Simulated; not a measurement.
Consider SiO2 (space group P3_221, No. 154; a = 5.022 Å, c = 5.510 Å). Axes: x lies along a and z along c of the hexagonal cell.

The values are results of PBE, no SOC, not measurements.

Strains are applied to the cell and any free atomic positions relax; under biaxial strain the out-of-plane vector relaxes too.

One change was made to it. Results:

```csv
quantity,base,after
"pressure (mean of the normal stresses, compression positive)",0.00 GPa,-0.38 GPa
volume per atom,13.37 Å³,13.56 Å³
band gap,5.68 eV,5.64 eV
```

Q: What was done to the base?
(A) biaxial strain +0.75 %, plane normal [001], relaxed out of plane
(B) biaxial strain +3.00 %, plane normal [001], relaxed out of plane
(C) biaxial strain +2.25 %, plane normal [001], relaxed out of plane

A: A, biaxial strain +0.75 %, plane normal [001], relaxed out of plane. For comparison, the band gap in the other runs: biaxial strain +3.00 %, plane normal [001], relaxed out of plane gives 5.50 eV; biaxial strain +2.25 %, plane normal [001], relaxed out of plane gives 5.55 eV.

Semilocal Kohn–Sham gaps tend to fall short of experiment. Whether these cells are dynamically stable was not tested.
